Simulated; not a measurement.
Consider the following.

```
BP
1.0
    0.00000     2.27738     2.27738
    2.27738     0.00000     2.27738
    2.27738     2.27738     0.00000
P B
1 1
Cartesian
  3.41607   3.41607   3.41607
  0.00000   0.00000   0.00000
```

No spin polarisation. The cell was relaxed at a pressure of −2 GPa, so it is slightly stretched from equilibrium.

Method: Kohn–Sham DFT with the r2SCAN functional, run with PAW and 500 eV plane waves, no spin-orbit coupling. Γ-centred 12×12×12 mesh, Fermi–Dirac width 0.05 eV.

Q: Predict the band gap, gap character and electron mass.

A: The band gap comes out as 1.43 eV and the gap character is indirect, Γ → Γ–X (83 % along). The electron mass (principal values) is 0.22, 0.22, 1.3 mₑ.

Masses are band curvatures over ±0.01 Å⁻¹ around the edge. Gaps are read on the SCF mesh and a high-symmetry path. Relaxations can't break the symmetry they start with, and stability was not tested.
